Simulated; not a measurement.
## As: response to strain

Start from As in the A7 type structure (space group R-3m, No. 166; a = 3.761 Å, c = 10.734 Å (hexagonal axes); layered). Axes: x lies along a and z along c of the hexagonal cell.

Strains are applied to the cell and any free atomic positions relax; under biaxial strain the out-of-plane vector relaxes too.

Computed with r2SCAN+rVV10, without spin-orbit coupling.

Notes on the quantities. energy relative to the base: free energy F; pressure: mean of the normal stresses, compression positive.

```tsv
variant	largest internal atomic displacement	energy relative to the base	pressure
base	–	0 meV/atom	0.0 GPa
biaxial strain −1.38 %, plane normal [001], relaxed out of plane	–	+2.0 meV/atom	0.5 GPa
isotropic strain −1.06 %	0.012 Å	+4.1 meV/atom	1.9 GPa
uniaxial strain ε_yy = +4.43 %	0.013 Å	+17 meV/atom	-2.8 GPa
uniaxial strain ε_zz = −2.61 %	0.015 Å	+1.5 meV/atom	0.8 GPa
```

Without a gap, meshes like the base's 15×15×15 leave anisotropic stresses uncertain by several tenths of a GPa, and small strain energies with them. Stability against distortions was not tested.
